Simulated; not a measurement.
# SnO2, element substitutions

Start from SnO₂ in the rutile structure (space group P4_2/mnm, No. 136).

```
CELL_PARAMETERS angstrom
      4.76854     0.00000     0.00000
      0.00000     4.76854     0.00000
      0.00000     0.00000     3.21140
ATOMIC_POSITIONS crystal
  Sn 0.00000 0.00000 0.00000
  Sn 0.50000 0.50000 0.50000
  O  0.30630 0.30630 0.00000
  O  0.80630 0.19370 0.50000
  O  0.19370 0.80630 0.50000
  O  0.69370 0.69370 0.00000
```

Each row replaces one element on all its sites; cell and atoms are relaxed.

Levels (PAW, earlier PAW set): PBEsol (420 eV, without spin-orbit coupling); r2SCAN (500 eV, scalar-relativistic without spin-orbit coupling); PBEsol+SOC (420 eV, with spin-orbit coupling).

Band gaps by level, all at the geometries relaxed with PBEsol:

```json
[
 {"case": "base", "PBEsol": "0.92 eV", "r2SCAN": "1.70 eV", "PBEsol+SOC": "0.93 eV"},
 {"case": "Sn → Ti", "PBEsol": "1.87 eV", "r2SCAN": "2.24 eV", "PBEsol+SOC": "1.87 eV"},
 {"case": "O → Se", "PBEsol": "zero", "r2SCAN": "zero", "PBEsol+SOC": "zero"}
]
```

Single points use the geometry relaxed with PBEsol. The spin-orbit shifts are approximate. No phonon test of stability was made. As relaxed here, SnSe2 is a hypothetical phase, not in the database extracts checked. The runs without spin-orbit coupling are not spin-polarised. A zero or small gap of SnSe2 can be the functional's error rather than a property of the material.
